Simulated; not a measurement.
Input:

```yaml
crystal:
  lattice:
    - [0.00000, 2.59049, 2.59049]
    - [2.59049, 0.00000, 2.59049]
    - [2.59049, 2.59049, 0.00000]
  atoms:
    - { symbol: Sr, position: [0.00000, 0.00000, 0.00000] }
    - { symbol: O, position: [0.50000, 0.50000, 0.50000] }
```

No spin polarisation.

Calculations: PBE (PAW, no spin-orbit coupling). k-mesh 11×11×11 (Γ-centred); smearing 0.05 eV (Fermi–Dirac).

**Question.** Estimate the gap character.

**Answer.** Indirect, Γ → X.

**Question.** Predict the band gap.

**Answer.** 3.32 eV.

**Question.** What is the computed smallest direct gap?

**Answer.** 3.42 eV.

Load acts through the strain it causes; cell and atoms are relaxed under it. No phonon test of stability was made. The cell was made from SrO in the rock salt structure (space group Fm-3m, No. 225) by this change: pressure 0.7 GPa.
